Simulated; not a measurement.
**rutile GeO2: the defect F interstitial**

Calculation: PBE, PAW (plane waves to 420 eV). A 2×2×3 supercell of 72 sites was used; the energies come from a 2×2×2 shifted sampling of its zone. Site at the start: void with 4O nearest, no. 1. Charged cells carry a point-charge image correction with potential alignment at far atoms. Dielectric constants: PBE linear response of the host. These values are not converged in cell size to better than tenths of an eV.  Spin–orbit coupling is left out. Each state is the lowest found from its start.

The name describes the start; the neighbours show where the added atom ended.

| charge | moment (μB) | largest move off a lattice site (Å) | neighbours of the added atom at the end (Å) | image correction with alignment (eV) |
|---|---|---|---|---|
| +1† | not spin-polarised | 0.64 | O 1.61, Ge 1.91, O 2.03 | 0.25 |
| 0 | 1.0 | 0.79 | Ge 1.85, O 1.91, O 2.12 | 0.00 |
| −1 | not spin-polarised | 0.58 | Ge 1.93, O 2.14, O 2.15, O 2.21, Ge 2.27, O 2.28 | -0.02 |

† Not settled in this cell, so no level is given: charge +1: level within 0.1 eV of a band edge or past it.

Transition levels above the valence-band maximum: ε(0/−1) = 0.75 eV. On the lower envelope of the bound states, inside the PBE gap of 1.23 eV, which is far narrower than the measured one: (0/−1) at 0.75 eV.

Flagged in the runs: a host whose relaxation on this sampling wasn't shown to rest, a strain field that reaches the edge of the cell.
